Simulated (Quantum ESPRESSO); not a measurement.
## A short convergence ladder for Ga (Cm, 4 atoms in the cell)

```xyz
4
Lattice="2.2487 -3.8108 0.0000 2.2487 3.8108 0.0000 0.0000 0.0000 4.5073" Properties=species:S:1:pos:R:3 pbc="T T T"
Ga     2.2487     2.6302     4.1923
Ga     2.2487     1.1806     1.8886
Ga     2.2487    -1.1806     2.6188
Ga     2.2487    -2.6302     0.3651
```

Base method: PBEsol, GBRV 1.5 ultrasoft (PBESOL) pseudopotentials (plane waves; Quantum ESPRESSO).

Base settings: ecutwfc = 50 Ry; ecutrho = 250 Ry; occupations = smearing; smearing = gauss; degauss = 0.0073499 Ry; potentials = {Ga: ga_pbesol_v1.4.uspp.F.UPF}; K_POINTS = automatic 4 4 4 0 0 0; conv_thr = 1e-09 Ry; mixing_beta = 0.3.

The count of work is k-points × plane waves × bands × iterations; it is no time. Core times come from one kind of shared machine, to one figure; runs under 30 s give none.

**The k-point mesh**

The second cell is the first with its lattice scaled by 0.98.

Only quantities that move along the ladder and can be compared are tabulated.

```tsv
K_POINTS	free energy less the last step's (meV/atom)	energy of the compressed cell less the first (meV/atom)	pressure (GPa)	largest difference of a force vector from the last step's (eV/Å)	count of work / last	core time / last (rough)
automatic 2 2 1 0 0 0	751.08	75.40	7.83	1.120	0.091	–
automatic 3 3 2 0 0 0	141.85	8.84	-0.94	0.438	0.26	0.4
automatic 4 4 4 0 0 0	1.46	8.33	-0.87	0.095	0.66	0.7
automatic 5 5 4 0 0 0	0.00	8.26	-1.00	0.000	1.0	1
```

Coarsest K_POINTS that holds the pressure within 0.5 GPa of the last step, with all finer ones: automatic 3 3 2 0 0 0, at 0.26 of the last step's count of work and about 0.4 of the last step's time; the step before is off by 8.8 GPa.

Coarsest K_POINTS that holds the energy of the compressed cell less the first within 0.5 meV/atom of the last step, with all finer ones: automatic 4 4 4 0 0 0; the step before is off by 0.58 meV/atom.

Coarsest K_POINTS that holds the free energy within 5 meV/atom of the last step, with all finer ones: automatic 4 4 4 0 0 0; the step before is off by 140 meV/atom.

On the base run: the starting cell has typed, rounded lattice constants, without a prior relaxation at this level. Its lattice was rescaled by up to half a per cent. One atom was moved a little off its site on purpose. Without a gap this mesh is coarse (it stands for a supercell whose shortest vector is 18 Å).
